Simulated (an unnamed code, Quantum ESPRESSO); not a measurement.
A Quantum ESPRESSO input for a self-consistent single point of KNaCl₂ (R-3m, 4 atoms in the cell) (DFT, LDA (PZ), plane waves, GBRV 1.5 ultrasoft (LDA) pseudopotentials):

```fortran
&CONTROL
   calculation = 'scf'
   prefix = 'knacl2'
   outdir = './out'
   pseudo_dir = './'
   tprnfor = .true.
   tstress = .true.
/
&SYSTEM
   ibrav = 0
   nat = 4
   ntyp = 3
   ecutwfc = 40
   ecutrho = 200
   occupations = 'fixed'
   nbnd = 20
/
&ELECTRONS
   conv_thr = 1.0d-10
/
ATOMIC_SPECIES
K     39.0983  k_lda_v1.4.uspp.F.UPF
Na    22.9898  na_lda_v1.5.uspp.F.UPF
Cl    35.4500  cl_lda_v1.4.uspp.F.UPF
ATOMIC_POSITIONS {alat}
K     0.000000000    0.000000000    1.417259460
Na    0.000000000    0.000000000    0.000000000
Cl    0.000000000    0.000000000    2.098864886
Cl    0.000000000    0.000000000    0.735654033
K_POINTS {automatic}
8 8 8  0 0 0
CELL_PARAMETERS {angstrom}
   2.086319931     1.204537374     6.949490000
  -2.086319931     1.204537374     6.949490000
   0.000000000    -2.409074747     6.949490000
```

Write the same calculation as an input for the unnamed code.

One input that does it (others would too):

Unnamed-code input:
```yaml
# KNaCl2
crystal:
  lattice:
    - [2.086320, 1.204537, 6.949490]
    - [-2.086320, 1.204537, 6.949490]
    - [0.000000, -2.409075, 6.949490]
  atoms:
    - { symbol: K, position: [0.500000, 0.500000, 0.500000] }
    - { symbol: Na, position: [0.000000, 0.000000, 0.000000] }
    - { symbol: Cl, position: [0.740466, 0.740466, 0.740466] }
    - { symbol: Cl, position: [0.259534, 0.259534, 0.259534] }
kpoints:
  mp_grid: { grid: [8, 8, 8] }
hamiltonian:
  xc: lda
  pseudopotentials: { paw: { folder: ./paw }, kind: paw }
scf:
  occupations: { method: fixed }
output:
  forces: true
  eigenvalues: true
  stress: true
```

Basis settings and potentials, where a program has them, do not carry over. This input uses DFT, LDA (PW92), plane waves, PAW files made with PBE. LDA parametrisations can differ slightly between programs.

The starting cell comes from a database of computed structures (which also holds hypothetical and non-ambient phases and stackings), without a prior relaxation at this level.
